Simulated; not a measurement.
Consider a periodic stack without vacuum, tetragonal BaTiO3 (1 0 1) on cubic KMgF3 (1 1 0) (film strained to the substrate, started from cuts of the bulks and a machine-learned relaxation; slabs K5Mg5F13 and Ba4Ti4O12, the first two F short of KMgF3, so that the stack holds excess electrons and comes out without a gap): substrate slab K5Mg5F13, film Ba4Ti4O12, surface cells [[0, 1], [-1, 0]] and [[0, 1], [-1, 0]], film strained by -1.0 and +1.7 %, outermost planes FKMg/FKMg and O/BaOTi as cut, which need not be the usual terminations and can put a slab off its formula. Its start:

```xyz
43
Lattice="5.7330 0.0000 0.0274 0.0000 4.0539 0.0791 -0.3548 1.5185 26.6821" Properties=species:S:1:pos:R:3 pbc="T T T"
K      3.8892     1.7480     1.7941
Mg     1.0245     3.7779     1.4062
F      1.0302     1.7535     1.2567
K      0.9928     1.7104     4.6069
Mg     3.8546     3.7317     4.5002
F      2.4792     3.7559     2.8079
F      5.2878     3.7559     2.8200
F      3.8607     1.7079     4.3318
K      3.8057     1.6478     7.5160
Mg     0.9420     3.6806     7.4098
F      5.3059     3.7132     5.8273
F      2.3890     3.7114     5.8250
F      0.9442     1.6554     7.2754
K      0.8939     1.5804    10.3218
Mg     3.7620     3.6079    10.3274
F      2.3703     3.6494     8.8004
F      5.2130     3.6478     8.8187
F      3.7657     1.5814    10.2535
K      3.7113     1.5103    13.0796
Mg     0.8419     3.5149    13.2399
F      5.1805     3.5650    11.7586
F      2.2884     3.5666    11.7418
F      0.8345     1.4883    13.1659
Ba     0.7885     5.4741    16.0794
Ti     3.6647     3.4830    15.9107
O      2.2460     3.4620    14.7923
O      5.0781     3.4625    14.7941
O      3.6451     5.4140    16.3173
Ba     3.5692     5.3900    18.9878
Ti     0.6932     3.3741    18.9749
O      5.0507     3.3736    17.8363
O      2.0793     3.3783    17.8326
O      0.6790     5.3583    19.3559
Ba     0.6252     5.3205    22.0233
Ti     3.4813     3.2980    22.0035
O      2.0997     3.3156    20.8784
O      4.8848     3.3176    20.8959
O      3.4937     5.3292    22.4142
Ba     3.5345     5.2951    24.9911
Ti     0.6823     3.2207    25.2457
O      5.0539     3.2896    24.1119
O      2.0372     3.2903    24.0652
O      0.6863     5.3527    26.0254
```

The start was prepared with a machine-learned potential, and the result is one local minimum, with the in-plane cell held and forces under 0.04 eV/Å; the film can end far from its bulk form.

All values below come from PBE (plane waves to 420 eV, PAW). No spin–orbit coupling; the runs are not spin-polarised; PBE gaps are too small against experiment. Its k-point mesh 4×6×1, Fermi–Dirac width 0.05 eV.

Q: Predict the relaxed interface. Contacts are counted by distance alone, so cation pairs among them are not bonds.

A: 
```
Quantity                                                                                                           Value
--------------------------------------------------------------------------------  --------------------------------------
interface area                                                                                                   23.2 Å²
period                                                                                                           26.06 Å
heights between the nearest atoms of the two slabs at the two interfaces                                 1.49 and 2.07 Å
K–O contacts across the interfaces within 1.22 times the sum of covalent radii                            5, mean 2.94 Å
Ba–K contacts across the interfaces within 1.22 times the sum of covalent radii                           4, mean 4.03 Å
K–Ti contacts across the interfaces within 1.22 times the sum of covalent radii                           4, mean 3.82 Å
Ba–Mg contacts across the interfaces within 1.22 times the sum of covalent radii                          4, mean 3.81 Å
two interfaces                                                                    unlike, so that offsets are their mean
```
